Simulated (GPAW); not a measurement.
GPAW 25.7.0, DFT, PBE, plane waves, PAW datasets of gpaw-data 1.0.1: diamond-structure Ge, atoms displaced (Ge8), 8 atoms. Basis and mesh were picked for this test and aren't claimed converged.

```python
from ase import Atoms
from ase.parallel import parprint
from gpaw import GPAW

atoms = Atoms(
    'Ge8',
    cell=
    [[0.0000000, 5.6580000, 5.6580000],
     [5.6580000, 0.0000000, 5.6580000],
     [2.8290000, 2.8290000, 0.0000000]],
    scaled_positions=
    [[0.9990480, 0.9980510, 0.9993370],
     [0.1308450, 0.1182740, 0.2528850],
     [0.9897900, 0.4985780, 0.0053180],
     [0.1291880, 0.6217300, 0.2757300],
     [0.4995640, 0.0028370, 0.9891040],
     [0.6216280, 0.1303350, 0.2479330],
     [0.5094980, 0.4916410, 0.9876330],
     [0.6232570, 0.6216630, 0.2468070]],
    pbc=True)
atoms.calc = GPAW(
    mode={'name': 'pw', 'ecut': 350},
    xc='PBE',
    kpts={'size': [6, 6, 6], 'gamma': True},
    occupations={'name': 'fermi-dirac', 'width': 0.02},
    convergence={'density': 1e-05},
    maxiter=150,
    parallel={'kpt': 64, 'band': 1, 'domain': 1, 'sl_auto': False, 'augment_grids': True},
    txt='-')
parprint('free energy', atoms.get_potential_energy(force_consistent=True))
parprint('forces', atoms.get_forces().tolist())
```

The program reports k-points after symmetry: 112, bands: 24, electrons: 32, plane waves: 2712, coarse grid: 35*35*18, symmetry operations: 1.

Hardware: Intel Xeon 6 (Granite Rapids), 96 cores on 1 socket, 2 hardware threads a core, 3 L3 cache groups, 3 NUMA nodes.

Wall times, medians of two to five repeats, each run alone on the node (launch to exit). Unless noted, each process is bound to its own block of adjacent cores. The build: conda-forge: Open MPI, OpenMP, OpenBLAS, FFTW, ScaLAPACK, ELPA; another build can shift the numbers. Scratch files lie in a memory file system.

Started as
```bash
OMP_NUM_THREADS=1 mpirun -np 64 gpaw python run.py
```
(64 ranks, parallel.kpt = 64, parallel.band = 1) it takes 6.5 s and 23 SCF iterations.

Q: Predict the time once the run is changed to parallel.kpt = 1, parallel.band = 64.

A: About 66 s (2 runs within 1 %): 10× as long. The largest move is in the band solver (Davidson, Orthonormalize): 1.1 s to 59 s. Change in the result: energy under 0.001 meV/atom, forces (largest component) under 0.001 meV/Å.
